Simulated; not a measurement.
Starting geometry of a relaxation of a model of amorphous silicon nitride (Si₄₅N₆₀), as a machine-learned potential (CHGNet) and a short ab initio anneal left it, thermal displacements included (the thermostat lags, so the frame can be far hotter than the set 300 K). It is a model cell: composition and starting density were chosen by hand, and all elements were melted together.

```
N4Si3
1.0
   10.65080     0.00000     0.00000
    0.00000    10.65080     0.00000
    0.00000     0.00000    10.65080
Si N
45 60
Direct
  0.80461   0.03655   0.07855
  0.42381   0.97436   0.81978
  0.50788   0.75870   0.40141
  0.96844   0.75140   0.39749
  0.68100   0.50377   0.04374
  0.17875   0.91729   0.43316
  0.44274   0.17636   0.70613
  0.90008   0.21119   0.65923
  0.96421   0.52942   0.99172
  0.95077   0.64612   0.77314
  0.05940   0.91209   0.71254
  0.44624   0.66274   0.68657
  0.28497   0.29620   0.99568
  0.74165   0.71492   0.47543
  0.62830   0.17828   0.90025
  0.98874   0.97787   0.23919
  0.51809   0.24755   0.42327
  0.65868   0.00298   0.29869
  0.22239   0.53020   0.82693
  0.39351   0.91666   0.25406
  0.92742   0.36608   0.21816
  0.14898   0.16048   0.83091
  0.78193   0.40352   0.80184
  0.30255   0.84775   0.01218
  0.07608   0.96479   0.98488
  0.16011   0.65680   0.60228
  0.25213   0.15108   0.37819
  0.47551   0.05861   0.07848
  0.80315   0.74782   0.02220
  0.17775   0.13351   0.61833
  0.61848   0.50802   0.30104
  0.07505   0.74021   0.12939
  0.35830   0.63733   0.17691
  0.92900   0.49219   0.55725
  0.56034   0.43402   0.58477
  0.09213   0.36629   0.48142
  0.13961   0.46732   0.19281
  0.47966   0.43777   0.82459
  0.83470   0.97117   0.57376
  0.38818   0.35441   0.20745
  0.77755   0.89565   0.79941
  0.69078   0.64663   0.73795
  0.53130   0.67915   0.97365
  0.55508   0.91071   0.59461
  0.79938   0.19878   0.40060
  0.12418   0.03217   0.30408
  0.39550   0.75792   0.29788
  0.81495   0.71341   0.84056
  0.76973   0.91071   0.96954
  0.65013   0.15472   0.36117
  0.62925   0.90034   0.43019
  0.15450   0.96557   0.58864
  0.07535   0.54946   0.86865
  0.43750   0.49591   0.67157
  0.62849   0.66409   0.34748
  0.32954   0.97649   0.11925
  0.65178   0.47642   0.74724
  0.54083   0.96910   0.19999
  0.25230   0.37647   0.13829
  0.69678   0.90953   0.66464
  0.79474   0.98491   0.23402
  0.50787   0.03874   0.92774
  0.96184   0.02531   0.07586
  0.55995   0.69127   0.81205
  0.11986   0.76199   0.45641
  0.87836   0.51183   0.70101
  0.85440   0.82376   0.49409
  0.32287   0.85630   0.84537
  0.66954   0.66587   0.05293
  0.11302   0.51152   0.57004
  0.15220   0.23487   0.95583
  0.58180   0.41465   0.42310
  0.46708   0.78214   0.56883
  0.81690   0.46813   0.94937
  0.88670   0.60198   0.44978
  0.00008   0.82277   0.25178
  0.18819   0.62372   0.18956
  0.66800   0.63950   0.57681
  0.04530   0.74878   0.68309
  0.46194   0.01856   0.66741
  0.74480   0.47218   0.19467
  0.27296   0.64409   0.71531
  0.71575   0.15694   0.02249
  0.42858   0.22934   0.07603
  0.40532   0.71842   0.05219
  0.93852   0.32867   0.53621
  0.13516   0.99979   0.85159
  0.06583   0.41408   0.32519
  0.38449   0.24502   0.33244
  0.94957   0.68259   0.06084
  0.04912   0.17626   0.69893
  0.31943   0.00836   0.39172
  0.28794   0.16174   0.73641
  0.14641   0.82214   0.01404
  0.53592   0.27603   0.82002
  0.01630   0.42545   0.09744
  0.45796   0.50195   0.22867
  0.20002   0.23363   0.49791
  0.85467   0.10888   0.52173
  0.51155   0.26489   0.59009
  0.52104   0.50657   0.97905
  0.88360   0.22911   0.27298
  0.79922   0.23889   0.79545
  0.90402   0.96185   0.72044
  0.32037   0.41085   0.87863
```

Calculation: PBE, scalar-relativistic without spin-orbit coupling (plane waves to 420 eV, PAW). Sampling: the zone centre alone; Fermi-Dirac width 0.02 eV; no spin polarisation. The cell may change its shape at fixed volume.

Cut-offs for bonds: Si-Si 2.60 Å, Si-N 2.18 Å, N-N 1.70 Å. Two cations that share two anions don't count as bonded, nor two that share one unless they lie closer than Si-Si 2.38 Å.

Q: What does the relaxation do?

A: The energy falls by 198 meV/atom in 16 steps, and the largest force component goes from 6.65 to 0.020 eV/Å. The calculation finished and met its thresholds. Stress components of up to 1.5 GPa stay. Mean coordination at one set of cut-offs (metal atoms count anions alone where O, N, F or Cl are present): Si 3.89 to 4.00, N 2.92 to 3.00. A later run seeded with moments lost them.

Q: Which 12 atoms move most, and how (Å, apart from the cell's own change and a common shift)?

A: 
```
atom     dx     dy     dz
----  -----  -----  -----
N71    0.35  -0.68   0.14
N58   -0.07   0.59   0.18
Si25   0.31   0.40   0.16
N51   -0.40   0.20   0.04
N94    0.03   0.26   0.35
N98   -0.24   0.08  -0.32
Si21  -0.31   0.16   0.14
N50    0.10   0.19   0.31
N46   -0.25   0.00   0.26
N62    0.35  -0.02   0.04
N101   0.21  -0.24  -0.12
Si45   0.21   0.16   0.22
```
